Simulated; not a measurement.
Structures of equal composition on the (111)A surface of zinc-blende InP (In plane on top): 2x2 P adatom at H3; 2x2 P adatom at T1; 2x2 P adatom at T4. The slabs share one bottom face, and each structure is named by its start. These are constructed structures in small cells; real faces may alloy, dewet or reconstruct in larger ones, and not all known structures of the face are among them. Slabs of about 14 Å, Fermi-Dirac smearing of 0.025 eV. Bottom of the slabs: H caps. Relaxed from the named starts with such symmetry as they have, on meshes of like density; energies extrapolated to zero smearing; no spin polarisation; no spin-orbit coupling, no U.

These are r2SCAN, at the PBE geometry (plane waves to 500 eV, PAW) values and carry that method's errors.

**Question.** Put the candidates in order of energy per 1x1 cell, lowest first, for r2SCAN, at the PBE geometry.

**Answer.** 2x2 P adatom at H3 (0.000 eV, gap 0.57 eV on the mesh), 2x2 P adatom at T1 (0.061 eV (2 In–P bonds formed), gap 0.52 eV on the mesh), 2x2 P adatom at T4 (0.153 eV, gap 0.71 eV on the mesh)
